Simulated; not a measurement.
Take CdTe in the zinc blende structure (space group F-43m, No. 216; a = 6.618 Å) as the base.

The other end (x = 1) is ZnTe in the zinc blende structure (space group F-43m, No. 216): 29.49 Å³/atom, gap 1.08 eV.

Method: PBE/PAW, scalar-relativistic without spin-orbit coupling.

Before the change:

```
Property                                 Value
-----------------------------  ---------------
Band gap                               0.59 eV
Electron mass                  0.053 mₑ (at Γ)
Shortest interatomic distance          2.866 Å
```

Modification: a fraction x = 0.25 of the Cd sites is given to Zn, ordered in a cell of 8 atoms (starting symmetry P-43m) and fully relaxed.

Starting cell:

```xyz
8
Lattice="-6.5138 0.0000 0.0000 0.0000 -6.5138 0.0000 0.0000 0.0000 6.5138" Properties=species:S:1:pos:R:3 pbc="T T T"
Te    -1.6284    -1.6284     4.8853
Te    -4.8853    -1.6284     1.6284
Te    -1.6284    -4.8853     1.6284
Te    -4.8853    -4.8853     4.8853
Cd     0.0000     0.0000     0.0000
Zn    -3.2569     0.0000     3.2569
Cd     0.0000    -3.2569     3.2569
Cd    -3.2569    -3.2569     6.5138
```

Estimate the effect on the band gap.

The band gap rises by 0.08 eV (0.59 eV → 0.67 eV).

Predict the new electron mass.

The electron mass changes from 0.053 mₑ (at Γ) to 0.058 mₑ (at Γ).

How does this affect the shortest interatomic distance?

The shortest interatomic distance falls by 0.1643 Å, from 2.866 Å to 2.701 Å.

What does the calculation give for the deviation of the volume from the linear after the change?

The deviation of the volume from the linear (Vegard-type) interpolation comes out as -0.3 %.

Each cell is one ordered arrangement of few atoms, which overstates ordering effects compared with a random alloy. With Te present, leaving out spin-orbit coupling can change the band edges. Effective masses come from finite differences of ±0.01 Å⁻¹. Whether these cells are dynamically stable was not tested.
